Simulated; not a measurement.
```xyz
20
Lattice="3.9610 4.0305 0.0002 -4.0194 4.0887 0.0004 -0.0002 0.0006 7.8153" Properties=species:S:1:pos:R:3 pbc="T T T"
Ca     0.2558    -0.1467    -0.0141
Ba     0.0091    -0.0240     3.8933
Ca     0.0380     3.6972    -0.0141
Ba    -0.0467     3.9948     3.8935
Ti     2.0426     1.9230     1.8811
Ti     2.0429     1.9234     5.9060
Ti    -1.9851     1.9229     1.8770
Ti    -1.9853     1.9230     5.9099
O      1.6922     1.9898    -0.0139
O      1.9749     2.1309     3.8940
O     -2.0053     2.3370    -0.0137
O     -2.1563     2.0133     3.8943
O     -2.0319     4.1792     1.9318
O     -2.0289     4.1796     5.8567
O      1.7893     4.1372     1.7362
O      1.7859     4.1377     6.0517
O     -0.1244     2.0322     1.9369
O     -0.1246     2.0294     5.8512
O     -0.1385     6.2660     1.7590
O     -0.1388     6.2694     6.0296
```

Computed with PBE (plane waves to 420 eV, PAW). Spin–orbit coupling is left out; the runs are not spin-polarised; PBE gaps are too small against experiment. Its k-point mesh 4×4×3, Fermi–Dirac width 0.01 eV.

Problem. Give the composition and order of this alloy cell, and its volume, bond lengths and gap.

Solution. A 20-atom cell of (Ba,Ca)TiO3 started in the perovskite structure, site fractions Ba 0.500, Ca 0.500, short-range order +0.33 among the nearest mixed sites (0 is random, a negative value favours unlike neighbours), space group Pm at the end.
- volume per atom = 12.66 Å³
- Ba–O bonds (within 1.22 times the sum of covalent radii) = 2.870 Å on average, from 2.738 to 3.122 (24)
- O–Ti bonds (within 1.22 times the sum of covalent radii) = 2.009 Å on average, from 1.831 to 2.258 (24)
- Ca–O bonds (within 1.22 times the sum of covalent radii) = 2.613 Å on average, from 2.377 to 2.949 (16)
- Ca–Ti bonds (within 1.22 times the sum of covalent radii) = 3.424 Å on average, from 3.280 to 3.607 (16)
- check of the structure type = not passed: over a tenth of the atoms count other neighbours than the ideal type within 1.2 times their shortest bond (scaled by covalent radii), so no mixing enthalpy is given
- PBE gap over the mesh and listed points off it = 2.46 eV
